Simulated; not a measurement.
A self-consistent single point of ZnGa2O4 (Fd-3m, 14 atoms in the cell) with the unnamed code.

Method of the run: PBE, PAW files (plane waves; the unnamed code).

The change in words: lattice scaled by 0.97; basis.ecutwfc: 420 eV → 250 eV. Reference geometry:
```yaml
crystal:
  lattice:
    - [0.00000, 4.17624, 4.17624]
    - [4.17624, 0.00000, 4.17624]
    - [4.17624, 4.17624, 0.00000]
  atoms:
    - { symbol: Zn, position: [0.00000, 0.00000, 0.00000] }
    - { symbol: Zn, position: [0.25000, 0.25000, 0.25000] }
    - { symbol: Ga, position: [0.62500, 0.12500, 0.62500] }
    - { symbol: Ga, position: [0.12500, 0.62500, 0.62500] }
    - { symbol: Ga, position: [0.62500, 0.62500, 0.12500] }
    - { symbol: Ga, position: [0.62500, 0.62500, 0.62500] }
    - { symbol: O, position: [0.38700, 0.83900, 0.38700] }
    - { symbol: O, position: [0.41100, 0.86300, 0.86300] }
    - { symbol: O, position: [0.38700, 0.38700, 0.83900] }
    - { symbol: O, position: [0.86300, 0.41100, 0.86300] }
    - { symbol: O, position: [0.38700, 0.38700, 0.38700] }
    - { symbol: O, position: [0.86300, 0.86300, 0.86300] }
    - { symbol: O, position: [0.83900, 0.38700, 0.38700] }
    - { symbol: O, position: [0.86300, 0.86300, 0.41100] }
```

Reference input (self-consistent single point, DFT, PBE, plane waves, PAW files): basis.ecutwfc = 420 eV; kpoints.mp_grid.grid = 6 6 6; hamiltonian.xc = pbe; hamiltonian.pseudopotentials = {kind: paw} (the program's default PAW files); scf.occupations.method = gaussian; scf.occupations.width = 0.01 eV. This run's input differs from it in these lines:

Unnamed-code input:
```diff
@@ -3,5 +3,5 @@
   lattice:
-    - [0.00000000, 4.17624500, 4.17624500]
-    - [4.17624500, 0.00000000, 4.17624500]
-    - [4.17624500, 4.17624500, 0.00000000]
+    - [0.00000000, 4.05095800, 4.05095800]
+    - [4.05095800, 0.00000000, 4.05095800]
+    - [4.05095800, 4.05095800, 0.00000000]
   atoms:
@@ -22,3 +22,3 @@
 basis:
-  ecutwfc: 420.0 eV
+  ecutwfc: 250.0 eV
 kpoints:
```

Log, with long lists cut:

```
SCF iter   1: F=—  HF=-26300.154683 eV  |F-HF|=—  |Δ(HF+E_count)|=         —  Δρ=1.29e-1  dr2=9.71e0  ethr=3.10e-3  ⟨swp⟩=6.2  Hψ=4348  notcnv=0  defer=24
all-band conjugate gradients solve this SCF's bands
preconditioner: auto → Resta (q_TF=auto, 2.697 Å⁻¹)
SCF iter   2: F=—  HF=-26298.057458 eV  |F-HF|=—  |Δ(HF+E_count)|=    2.10e0  Δρ=6.58e-2  dr2=2.76e0  ethr=3.10e-3  ⟨swp⟩=2.0  Hψ=1997  notcnv=0  defer=98
   [... lines left out ...]
SCF iter   6: F=—  HF=-26296.888393 eV  |F-HF|=—  |Δ(HF+E_count)|=   6.28e-4  Δρ=5.60e-4  dr2=3.18e-4  ethr=1.42e-6  ⟨swp⟩=2.0  Hψ=2108  notcnv=0  defer=98
SCF iter   7: F=—  HF=-26296.888438 eV  |F-HF|=—  |Δ(HF+E_count)|=   4.57e-5  Δρ=1.15e-4  dr2=1.56e-5  ethr=2.57e-7  ⟨swp⟩=2.0  Hψ=2045  notcnv=0  defer=98
SCF iter   8: F=—  HF=-26296.888782 eV  |F-HF|=—  |Δ(HF+E_count)|=   3.44e-4  Δρ=3.57e-5  dr2=9.43e-7  ethr=1.26e-8  ⟨swp⟩=2.0  Hψ=2078  notcnv=0  defer=98
SCF iter   9: F=-26296.888783 eV  HF=-26296.888783 eV  |F-HF|=3.10e-8  |Δ(HF+E_count)|=   1.16e-6  Δρ=4.95e-6  dr2=3.01e-8  ethr=8.06e-11  ⟨swp⟩=12.2  Hψ=5531  notcnv=0
SCF 1 converged in 9 iterations: F = -26296.888783 eV  dr2 = 3.01e-8
Free energy (F): -26296.888783 eV
Internal energy: -26296.888783 eV  (E = F + TS)
E sigma→0 (E₀):  -26296.888783 eV
Fermi energy:    11.042311 eV
--- Forces (eV/Å), atoms counted from 1 ---
  atom   1  Zn    -0.00000000     0.00000000    -0.00000000
  atom   2  Zn    -0.00000000    -0.00000000     0.00000000
  atom   3  Ga    -0.00000000     0.00000000    -0.00000000
  atom   4  Ga    -0.00000000     0.00000000     0.00000000
  atom   5  Ga    -0.00000000    -0.00000000     0.00000000
  atom   6  Ga    -0.00000000    -0.00000000    -0.00000000
  atom   7  O      0.64048081    -0.64048081     0.64048081
  atom   8  O      0.64048081    -0.64048081    -0.64048081
  atom   9  O      0.64048081     0.64048081    -0.64048081
   [... lines left out ...]
  atom  14  O     -0.64048081    -0.64048081     0.64048081
--- Stress (GPa, compression-positive) ---
       31.346090       0.000000      -0.000000
       -0.000000      31.346090       0.000000
        0.000000      -0.000000      31.346090
  P = ⅓ Tr σ = 31.3461 GPa (313.461 kbar)
  The stress holds the Pulay correction. Without it, at fixed plane waves, as pw.x and ABINIT print it: P = -78.5116 GPa
```

The run converged in 9 iterations. Against the reference run the free energy goes up by 1.25 eV/atom, the pressure goes from 6.82 to 31.35 GPa, the largest force goes from 0.330 to 1.109 eV/Å and the gap on the mesh goes from 2.593 to 3.216 eV.

The starting cell has typed, rounded lattice constants, without a prior relaxation at this level. Its lattice was rescaled by a random factor within 2.5 % of one. For this run, on top of that: lattice scaled by 0.97. Forces in this run exceed 1 eV/Å, at a cutoff too low to trust them. The unnamed code's pressure includes its estimate of the finite-basis (Pulay) stress. Without the estimate this run gives -78.51 GPa. The cutoff lies below the one recommended for these files: most of the rise in energy comes from the missing plane waves, not from the compression.
